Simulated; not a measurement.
# MoSe2 under a change: one layer a cell, next layer shifted by a/√3 one way, start R3m

The reference is MoSe2 in the 2H-MoS2 type structure (space group P6_3/mmc, No. 194; a = 3.228 Å, c = 12.347 Å; layered, stacked along the Cartesian z axis).

It is then changed as follows: the layers are restacked (one layer a cell, next layer shifted by a/√3 one way, start R3m; a/√3 is a third of the long diagonal of a hexagonal layer's cell, and shifts in brackets are in units of the in-plane vectors) and relaxed.

Method: PBEsol-D3(BJ) (plane waves to 420 eV, PAW, without spin-orbit coupling). Γ-centred 12×12×12 mesh, Fermi–Dirac width 0.05 eV, for the changed cell.

| quantity | base | changed | shift |
|---|---|---|---|
| volume per atom | 18.57 Å³ | 18.52 Å³ | -0.05 Å³ |
| density | 7.57 g/cm³ | 7.59 g/cm³ | +0.02 g/cm³ |
| shortest interatomic distance | 2.503 Å | 2.502 Å | -0.001 Å |
| energy relative to the base (σ→0) | 0 meV/atom | +1 meV/atom | +1 meV/atom |
| band gap | 0.54 eV | 0.54 eV | 0.00 eV |
| gap character (in this cell's own zone, which can be folded) | – | indirect, T → Γ–S₀ (59 % along) | – |

Final structure:

```yaml
crystal:
  lattice:
    - [1.61840, 0.93438, 6.12386]
    - [-1.61840, 0.93438, 6.12386]
    - [0.00000, -1.86877, 6.12386]
  atoms:
    - { symbol: Se, position: [0.33286, 0.33286, 0.33286] }
    - { symbol: Mo, position: [0.75693, 0.75693, 0.75693] }
    - { symbol: Se, position: [0.51414, 0.51414, 0.51414] }
```

Whether these cells are dynamically stable was not tested. k-point labels follow each cell's own Brillouin zone.

The program is a quantum-chemistry and plane-wave code.
